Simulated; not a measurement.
1T (CdI2-type) GeI₂ (model structure)

Method: r²SCAN+rVV10 (plane waves, PAW).

Run with plane-wave cutoff 500 eV, 12×12×6 k mesh (along the axes of the cell as run), gaussian smearing 0.02 eV, scalar-relativistic PAW data made under PBE.

Cell (relaxed at this level):

```
GeI2
1.0
    2.11166    -3.65751     0.00000
    2.11166     3.65751     0.00000
    0.00000     0.00000     6.89062
Ge I
1 2
Cartesian
  0.00000   0.00000   0.00000
  2.11166   1.21917   1.74700
  2.11166  -1.21917   5.14362
```

```json
{
  "band_gap": "2.19 eV (on the SCF k mesh)"
}
```

Note: the relaxation could raise the start's symmetry but not lower it, so the cell can be a saddle point.

Spin–orbit coupling is not included; with these elements it can move the gap by several tenths of an eV or more.

Computing time: around 100 core-seconds (rough).

A model structure was made by putting elements into a prototype or built by hand; it is no filed structure, need not be a known phase, and can be a saddle point held by its symmetry.

The program is an electronic-structure code.
